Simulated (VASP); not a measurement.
## PbS: stress against strain

PbS (rock salt, Fm-3m, 26.627 Å³/atom and stress up to 0.05 GPa in the relaxed cell, cube axes along x, y and z) under a strain ε along a cube axis (axis z), the other axes held. r2SCAN in VASP (plane waves, PAW), 480 eV, 10×10×10 Γ-centred mesh, Gaussian smearing 0.05 eV; ions are relaxed, or left where forces stay under 0.02 eV/Å, within the symmetry of each cell. Stress is positive for a compressed cell.

Here s stands for strain and y for stress zz.

```
strain (%)  stress zz (GPa)
----------  ---------------
-1.00                  1.54
-0.50                  0.77
0.00                   0.05
0.50                  -0.62
1.00                  -1.26
2.00                      ?
```

Q: Fit y against s with a straight line, and predict the withheld value at s = 2.00.

A: Means: s 0, y 0.096. About the means, the sum of products is -3.4950 and the sum of squares of s is 2.5000; the slope is their ratio. Least squares gives y = 0.096 - 1.3980·s. Residuals (row less fit): 0.046, -0.025, -0.046, -0.017, 0.042; standard error 0.048 (degrees of freedom: 3). The slope gives the elastic constant C11 = 140 ± 3 GPa (± standard error of the fit, which holds the terms cut off). At the withheld row, y = 0.096 - 1.3980 × 2.0 = -2.700 GPa. The calculation gives -2.40 GPa, 0.300 GPa above the prediction (7.6 % of the range of y in the table). The row lies outside the fitted rows, so this is an extrapolation. From the scatter of the fitted rows alone, a prediction at this place has a standard error of 0.080 GPa, so the miss is 3.8 times that.

A polynomial of degree 2 through the 6 other runs of the series gives -2.39 there, so most of the miss is curvature that the fit leaves out. Spin-orbit coupling is left out, which can shift these values for the heavy elements here. Rows are the converged runs of the series near zero and its far end, less any whose ions stayed unrelaxed beside relaxed ones; series whose fitted rows scatter by over a few per cent of the range, as at a crossing or softening among them, aren't shown in this form. Most that stay on the fit to the last digits aren't either.
